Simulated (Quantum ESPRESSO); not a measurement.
A user runs Quantum ESPRESSO on a (001) slab of TaC (cut from a parent of space group no. 225; 8 atoms in the cell) and asks whether the run is sound. The aim is a self-consistent single point with DFT, PBE, plane waves, GBRV 1.5 ultrasoft (PBE) pseudopotentials.

Cell that was meant: a = 3.1039 Å, b = 4.3896 Å, c = 20.7016 Å, α = 90.00°, β = 90.00°, γ = 135.00°.

Part of the input:

```fortran
C     12.0110  c_pbe_v1.2.uspp.F.UPF
Ta   180.9479  ta_pbe_v1.uspp.F.UPF
ATOMIC_POSITIONS angstrom
C    -1.551963000    1.551963000    3.233803571
C     0.000000000    0.000000000    0.999997148
C    -1.551963000    1.551963000    7.701607852
C     0.000000000    0.000000000    5.467697010
Ta    0.000000000    0.000000000    3.233803571
Ta   -1.551963000    1.551963000    0.999997148
Ta    0.000000000    0.000000000    7.701607852
Ta   -1.551963000    1.551963000    5.467697010
K_POINTS automatic
8 8 1  0 0 0
CELL_PARAMETERS angstrom
   3.103926000     0.000000000     0.000000000
  -3.103926000     3.103926000     0.000000000
   0.000000000     0.000000000     8.701605000
```

Output, abridged:

```
     Message from routine setup:
     using ibrav=0 with symmetry is DISCOURAGED, use correct ibrav instead
     G-vector sticks info
   [... lines left out ...]
        k(    2) = (   0.0000000   0.1250000   0.0000000), wk =   0.1250000
        k(    3) = (   0.0000000   0.2500000   0.0000000), wk =   0.1250000
   [... 12 lines left out ...]

     Dense  grid:    54793 G-vectors     FFT dimensions: (  36,  48,  96)

     Smooth grid:    19343 G-vectors     FFT dimensions: (  24,  36,  72)

     Initial potential from superposition of free atoms

     starting charge      67.9954, renormalised to      68.0000

     negative rho (up, down):  3.753E-01 0.000E+00
     Self-consistent Calculation

     iteration #  1     ecut=    40.00 Ry     beta= 0.30

     negative rho (up, down):  3.756E-01 0.000E+00

     total energy              =    -613.91521850 Ry
     estimated scf accuracy    <       2.32848590 Ry

     iteration #  2     ecut=    40.00 Ry     beta= 0.30

     negative rho (up, down):  3.800E-01 0.000E+00

     total energy              =    -613.53638046 Ry
     estimated scf accuracy    <       0.97008572 Ry

     iteration #  3     ecut=    40.00 Ry     beta= 0.30

     negative rho (up, down):  3.872E-01 0.000E+00

     total energy              =    -613.76041983 Ry
     estimated scf accuracy    <       0.03163849 Ry

   [... 12 blocks of this kind left out ...]

     iteration # 16     ecut=    40.00 Ry     beta= 0.30

     negative rho (up, down):  3.990E-01 0.000E+00

     total energy              =    -613.76564116 Ry
     estimated scf accuracy    <          1.8E-10 Ry

     iteration # 17     ecut=    40.00 Ry     beta= 0.30

     negative rho (up, down):  3.990E-01 0.000E+00
     End of self-consistent calculation

     the Fermi energy is    21.4589 ev

!    total energy              =    -613.76564116 Ry
     estimated scf accuracy    <          2.3E-12 Ry
     smearing contrib. (-TS)   =      -0.00079742 Ry
     internal energy E=F+TS    =    -613.76484374 Ry

     convergence has been achieved in  17 iterations

     negative rho (up, down):  3.990E-01 0.000E+00

     Forces acting on atoms (cartesian axes, Ry/au):

     atom    1 type  1   force =     0.00000000    0.00000000    0.01406073
     atom    2 type  1   force =     0.00000000    0.00000000    0.11323610
     atom    3 type  1   force =     0.00000000    0.00000000   -0.11327619
     atom    4 type  1   force =     0.00000000    0.00000000   -0.01402053
   [... lines left out ...]
     Total force =     0.242161     Total SCF correction =     0.000006
   [... lines left out ...]

     negative rho (up, down):  3.990E-01 0.000E+00
          total   stress  (Ry/bohr**3)                   (kbar)     P=      256.38
   0.00182738   0.00000000   0.00000000          268.82        0.00        0.00
   0.00000000   0.00182738   0.00000000            0.00      268.82        0.00
   0.00000000   0.00000000   0.00157379            0.00        0.00      231.51

   JOB DONE.
```

**Question.** Can these results be used? Check the input.

**Answer.** The run is not sound. The fault is too little vacuum between periodic images. Layers that are a few Å apart interact, so the cell no longer models an isolated surface or sheet. To fix it, widen the vacuum. The run converged in 17 iterations without an error; against the sound input the free energy drops by 200 meV/atom and the largest force goes from 2.009 to 3.282 eV/Å.

An input that runs soundly differs in these lines (not the only fix; some lines may just follow from the change or write a value another way):
```diff
-C    -1.551963000    1.551963000    3.233803571
-C     0.000000000    0.000000000    0.999997148
-C    -1.551963000    1.551963000    7.701607852
-C     0.000000000    0.000000000    5.467697010
-Ta    0.000000000    0.000000000    3.233803571
-Ta   -1.551963000    1.551963000    0.999997148
-Ta    0.000000000    0.000000000    7.701607852
-Ta   -1.551963000    1.551963000    5.467697010
+C     1.551963000    1.551963000    9.233803769
+C     0.000000000    0.000000000    6.999997621
+C     1.551963000    1.551963000   13.701602379
+C     0.000000000    0.000000000   11.467692723
+Ta    0.000000000    0.000000000    9.233803769
+Ta    1.551963000    1.551963000    6.999997621
+Ta    0.000000000    0.000000000   13.701602379
+Ta    1.551963000    1.551963000   11.467692723
-   0.000000000     0.000000000     8.701605000
+   0.000000000     0.000000000    20.701600000
```

With that input, the run converged in 33 iterations: free energy E − TS -8349.1035 eV; Fermi level (on the code's own zero) 7.04 eV; pressure averaged over the cell with its vacuum 0.64 GPa; largest force (vector length) 2.009 eV/Å (DFT, PBE, plane waves, GBRV 1.5 ultrasoft (PBE) pseudopotentials).

On the sound input: the starting cell comes from a database of computed structures (which also holds hypothetical and non-ambient phases and stackings), without a prior relaxation at this level. The slab is cut from that crystal, and its faces are unrelaxed. Its lattice was rescaled in the plane by a random factor within 2.5 % of one. Spin polarisation is off. Forces in this geometry exceed 1 eV/Å.
